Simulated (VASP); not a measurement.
MgTe: band gap against strain

MgTe (wurtzite, P6_3mc, 34.470 Å³/atom and stress up to 0.03 GPa in the relaxed cell, c along z) under a strain ε along c (axis z), the other axes held. PBE in VASP (plane waves, PAW), 480 eV, 12×12×4 Γ-centred mesh, Gaussian smearing 0.05 eV; ions are relaxed, or left where forces stay under 0.02 eV/Å, within the symmetry of each cell. Gaps are the smallest on the run's k-mesh, which can miss an edge that lies off it, without spin-orbit coupling; in all rows the valence edge lies at Γ and the conduction edge at Γ.

Here s stands for strain and Eg for gap.

```
strain (%)  gap (eV)
----------  --------
0.00           2.361
0.50           2.339
1.00           2.305
1.50           2.270
3.00               ?
```

Fit Eg of the 4 rows that show it with a straight line. Means: s 0.75000, Eg 2.3188. About the means, the sum of products is -0.076750 and the sum of squares of s is 1.2500; the slope is their ratio. Least squares gives Eg = 2.3648 - 0.06140·s. Residuals (row less fit): -0.0038, 0.0049, 0.0016, -0.0027; standard error 0.0049 (degrees of freedom: 2). Over these rows the gap moves by -6.1 ± 0.4 eV per unit strain.

### Question
What does the fit predict for Eg at s = 3.00, and how far is the calculated value from it?

### Answer
Eg = 2.3648 - 0.06140 × 3.0 = 2.1806 eV. The calculation gives 2.165 eV, 0.0156 eV below the prediction (8.0 % of the range of Eg over all five rows, this one included). The row lies outside the fitted rows, so this is an extrapolation. From the scatter of the fitted rows alone, a prediction at this place has a standard error of 0.0113 eV, so the miss is 1.4 times that.

A polynomial of degree 2 through the 6 other runs of the series gives 2.159 there. Spin-orbit coupling is left out, which can shift this property for MgTe. Rows are the converged runs of the series near zero and its far end, less any whose ions stayed unrelaxed beside relaxed ones. The gap falls more slowly over the first 0.5 % of strain than over the later steps, as it would if the top valence state at Γ changed there. The straight line blends the two slopes, so it is too shallow for the far row.
